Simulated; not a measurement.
**Worked sum: formation energy of Bi(BC)3 (Pm-3n) from the elements**

Subject: the formation energy of Bi(BC)3 (Pm-3n) from the elements. Reaction: 3 B (R-3m) + Bi (R-3m) + 3 C (graphite) → Bi(BC)3 (Pm-3n). A negative value means that the right-hand side lies lower. The value is per atom of the solid.

Bi(BC)3 (Pm-3n), 14 atoms in the cell; this is a structure built by hand that this text hasn't matched to a measured one. Conventional cell: a = b = c = 4.878 Å at the PBE+D3(BJ) level and 4.891 Å at the r2SCAN+D4 level used below, α = β = γ = 90.00°. The cubic symmetry was held in the relaxation, so a distorted structure may lie lower.

Setting: static, neutral cells (PAW) whose structures rest at the PBE+D3(BJ) level. The program runs with its default PAW set. Other levels take these structures, unless marked own geometry. The runs are scalar-relativistic, without spin-orbit coupling.

Total energies of the cells in eV, at zero smearing width. They compare only within one column; the weights balance every element.

| cell | atoms | weight | r2SCAN+D4 (own geometry) |
|---|---|---|---|
| Bi(BC)3 (Pm-3n) | 14 | +2 | -27260.55043 |
| B (R-3m) | 12 | −1 | -1879.73270 |
| Bi (R-3m) | 2 | −2 | -24822.41714 |
| C (graphite) | 4 | −3 | -1006.97076 |

r2SCAN+D4 (own geometry): 2 × (-27260.55043) − (-1879.73270) − 2 × (-24822.41714) − 3 × (-1006.97076) = 24.378 eV; dividing by 28 atoms gives 0.87 eV/atom.

What follows from the r2SCAN+D4 (own geometry) value: A formula unit of Bi(BC)3 has 7 atoms, so it forms with 0.8707 × 7 = 6.095 eV, or 588.1 kJ/mol at 96.485 kJ/mol per eV.
